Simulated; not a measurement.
Adsorption energy and surface dipole of Cl on the 1x1 (100) surface of rock-salt ZrC (cut with top plane C + Zr), one in a 2x2 cell, started at the site 'top Zr', worked from the runs' numbers; total energies count from the potentials' own zero.

Host crystal: rock-salt ZrC, a metal or without a clear band gap (PBE).

Calculation: PBE (plane waves to 420 eV, PAW).

Model: 33-atom slab, 7.0 Å thick at the start under the adsorbate (thin: gaps and levels are the slab's own), 4x4x1 mesh, Fermi-Dirac 0.1 eV, dipole correction, 16 atoms held, the rest relaxed; start symmetry kept, larger cells not searched; no spin, no spin-orbit, no U, no dispersion correction. At the end it is bonded to Zr. In PBE it is, or lies within 0.03 eV of, the lowest of the starts that converged.

| quantity | value |
|---|---|
| slab with the adsorbate | -72055.881 eV |
| clean slab, same cell and mesh | -70974.958 eV |
| reference, ½ Cl2(g) | -1079.444 eV |
| area of the cell | 44.35 Å² |
| change of the step from the bottom to the top vacuum level | 1.865 eV |

**Question.** What is the adsorption energy against this reference?

**Answer.** E(slab + adsorbate) − E(slab) − E(reference) = -1.48 eV, so in this state the adsorbate is more stable than in the reference, at a coverage of 2.25 a nm².

**Question.** What dipole does adsorption add to the slab along the outward normal (Helmholtz relation, ε₀ = 0.005526 e/(V·Å))?

**Answer.** p = −ε₀·A·ΔV = -0.457 e·Å = -2.20 D; its negative end points to the vacuum, which raises the vacuum level.
